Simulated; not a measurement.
# Se under a change: Se → Pt

Start from Se (space group P3_121, No. 152; a = 4.5294 Å, c = 5.0424 Å; made of chains).

Modification: full substitution Se → Pt; the structure is relaxed again.

Computed with PBE (PAW; 420 eV plane waves; no spin-orbit coupling), earlier PAW set. k-mesh 18×18×18 (Γ-centred); smearing 0.05 eV (Fermi–Dirac), for the changed cell.

```csv
quantity,base,changed,shift
volume per atom,29.86 Å³,18.07 Å³,-11.796 Å³
density,4.39 g/cm³,17.93 g/cm³,+13.54 g/cm³
space group,P3_121 (No. 152),Pm-3m (No. 221),–
shortest interatomic distance,2.400 Å,2.624 Å,+0.224 Å
band gap,1.04 eV,zero,–
```

Stability against distortions was not tested. As relaxed here, Pt is a hypothetical phase, not in the database extracts checked. The final runs are not spin-polarised. No dispersion term is included, though the crystal is made of layers, chains or molecules, so its spacings can come out too wide.
